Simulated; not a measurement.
# Worked example: self-consistent single point of KLaS2 (R3m, 4 atoms in the cell) in the unnamed code

Method of the run: LDA (PW92), default PAW files made with PBE (plane waves; the unnamed code).

The input file:

Unnamed-code input:
```yaml
crystal:
  lattice:
    - [2.13922300, 1.23508100, 7.27939300]
    - [-2.13922300, 1.23508100, 7.27939300]
    - [0.00000000, -2.47016200, 7.27939300]
  atoms:
    - { symbol: K, position: [0.50229000, 0.50229000, 0.50229000] }
    - { symbol: La, position: [0.00000000, 0.00000000, 0.00000000] }
    - { symbol: S, position: [0.73672600, 0.73672600, 0.73672600] }
    - { symbol: S, position: [0.26327400, 0.26327400, 0.26327400] }
basis:
  ecutwfc: 30.9 Ry
kpoints:
  mp_grid: { grid: [7, 7, 7] }
hamiltonian:
  xc: lda
  pseudopotentials: { kind: paw }
scf:
  occupations: { method: fermi_dirac, width: 0.0015 Ry }
output:
  forces: true
  eigenvalues: true
  stress: true
```

The program printed (abridged):

```
WARN dft: RAYON_NUM_THREADS=1 ignored (pool sized by the plan → 1); use --threads N
basis.fft_grid_basis auto: the FFT boxes are laid along the combinations [[1, 0, -1], [0, 1, -1], [0, 0, 1]] of the cell's own vectors, 4.278, 4.278 and 7.687 …
Pseudopotentials: kind: paw
Pseudopotential: K, paw, valence charge 9
Pseudopotential: La, paw, valence charge 11
Pseudopotential: S, paw, valence charge 6
Crystal: 4 atoms, lattice volume = 115.398 Å³
Basis set: ecut = 420.4159175005146 eV, 2245 PW (Γ), FFT grids on a1−a3, a2−a3, a3
Bands: 20, of which v1, the nominal top of the filled ones, is band 16 counted from 1 (15 counted from 0)
Symmetry: 6 space group operations
Space group: R3m (ITA 160), of the structure as read, at distance tolerance 4.9e-5 Å
k-points: 44 of 343 (time reversal used)
PAW frozen core: K, regenerated for the run's functional, and the local potential with it
PAW frozen core: La, regenerated for the run's functional, and the local potential with it
PAW frozen core: S, regenerated for the run's functional, and the local potential with it
Initial density: superposition of atomic densities (neutral atoms: chi_scale 0, normalization atom), corrected by the library's trained network
Initial wavefunctions: pseudopotential atomic-orbital guess
Eigensolver: davidson
Functional: x = slater, c = lda
SCF iter   1: F=—  HF=-9319.189778 eV  |F-HF|=—  |Δ(HF+E_count)|=         —  Δρ=6.09e-3  dr2=5.73e-2  ethr=1.77e-3  ⟨swp⟩=5.7  Hψ=4332  notcnv=0
all-band conjugate gradients solve this SCF's bands
preconditioner: auto → Resta (q_TF=auto, 2.203 Å⁻¹)
SCF iter   2: F=—  HF=-9319.176259 eV  |F-HF|=—  |Δ(HF+E_count)|=   1.35e-2  Δρ=2.70e-3  dr2=6.54e-3  ethr=1.79e-4  ⟨swp⟩=3.1  Hψ=1862  notcnv=0
SCF iter   3: F=—  HF=-9319.174779 eV  |F-HF|=—  |Δ(HF+E_count)|=   1.48e-3  Δρ=1.16e-3  dr2=1.41e-3  ethr=2.04e-5  ⟨swp⟩=2.3  Hψ=1707  notcnv=0
SCF iter   4: F=—  HF=-9319.174498 eV  |F-HF|=—  |Δ(HF+E_count)|=   2.80e-4  Δρ=1.34e-4  dr2=2.25e-5  ethr=4.42e-6  ⟨swp⟩=2.4  Hψ=1182  notcnv=0
SCF iter   5: F=—  HF=-9319.174509 eV  |F-HF|=—  |Δ(HF+E_count)|=   1.09e-5  Δρ=3.81e-5  dr2=1.85e-6  ethr=7.02e-8  ⟨swp⟩=2.1  Hψ=1198  notcnv=0
SCF iter   6: F=-9319.174510 eV  HF=-9319.174510 eV  |F-HF|=8.56e-9  |Δ(HF+E_count)|=   1.18e-6  Δρ=6.61e-6  dr2=8.08e-8  ethr=3.13e-10  ⟨swp⟩=4.3  Hψ=4440  notcnv=0
SCF 1 converged in 6 iterations: F = -9319.174510 eV  dr2 = 8.08e-8
SCF converged after 6 iterations
Free energy (F): -9319.174510 eV
Harris-Foulkes:  -9319.174510 eV  (|F-HF|=8.56e-9)
Internal energy: -9319.174510 eV  (E = F + TS)
E sigma→0 (E₀):  -9319.174510 eV
Fermi energy:    6.142775 eV
--- Per-component energies (eV) ---
  E_band       = -173.978547
  E_kinetic    = 659.263096
  E_local      = -1228.167521  (includes V_loc(G=0)·N_el)
  E_nonlocal   = 174.426209
  E_hartree    = 408.603401
  E_xc         = -464.233376
  E_vxc        = -486.908127  (∫ρ·V_xc dr)
  E_paw        = -7125.147591  (= ΣΔE_a)
  E_vpaw       = -109.800219  (= ΣTr[D̂ρ^β])
  E_aug_tail   = -0.000000  (compensation charges beyond the density's cutoff)
  E_ewald      = -1744.805340
  E_core_change = 0.886611  (= ΣΔE_core)
  E_smearing   = -0.000000  (= −TS)
  E_closure    = -0.000000  (closes the sum)
  Σ components = -9319.174510   (vs F -9319.174510, Δ=0.00e0)
--- Forces (eV/Å), atoms counted from 1 ---
  atom   1  K      0.00000000    -0.00000000    -0.11648364
  atom   2  La     0.00000000     0.00000000     0.11077258
  atom   3  S      0.00000000    -0.00000000    -0.19220557
  atom   4  S      0.00000000     0.00000000     0.19792749
  max |Σ_I F_I| component: 1.09e-5 eV/Å
--- Stress (GPa, compression-positive) ---
       -2.874805       0.000000       0.000000
        0.000000      -2.874805       0.000000
        0.000000       0.000000      -2.668528
  P = ⅓ Tr σ = -2.8060 GPa (-28.060 kbar)
  The stress holds the Pulay correction. Without it, at fixed plane waves, as pw.x and ABINIT print it: P = -2.8117 GPa
--- Band table (eV; the first three rows and the last of 44) ---
  k-point 0: bands = ["-26.0261", "-23.3616", "-10.0350", "-9.5576", "-9.5576", "-7.1524", "-7.0257", "-7.0257", "-5.6819", "-4.6651", "2.6440", "3.4823", "3.4823", "4.7069", "4.8875", "4.8875", "8.4334", "8.5582", "8.5582", "8.6470"]
  k-point 1: bands = ["-26.0198", "-23.3595", "-9.9909", "-9.7000", "-9.5783", "-7.1427", "-7.0749", "-7.0330", "-5.4811", "-4.7871", "2.8565", "3.4672", "3.5691", "4.3552", "4.7695", "4.7739", "8.1511", "8.5322", "8.5935", "8.6584"]
  k-point 2: bands = ["-26.0055", "-23.3547", "-10.0036", "-9.8667", "-9.6243", "-7.1800", "-7.1066", "-7.0493", "-5.2146", "-4.9189", "3.1271", "3.4608", "3.7129", "3.8235", "4.6050", "4.7114", "7.9673", "8.5024", "8.5135", "8.6457"]
  k-point 43: bands = ["-26.0197", "-23.3595", "-9.9844", "-9.7014", "-9.5783", "-7.1946", "-7.0679", "-7.0329", "-5.3090", "-4.9222", "3.1635", "3.2885", "3.6089", "4.3768", "4.4862", "4.6981", "8.0158", "8.5430", "8.5579", "8.6673"]
```

The run converged in 6 iterations.

The starting cell comes from a database of computed structures (which also holds hypothetical and non-ambient phases and stackings), without a prior relaxation at this level. Its lattice was rescaled by up to half a per cent. One atom was moved a little off its site on purpose. The unnamed code's pressure includes its estimate of the finite-basis (Pulay) stress.
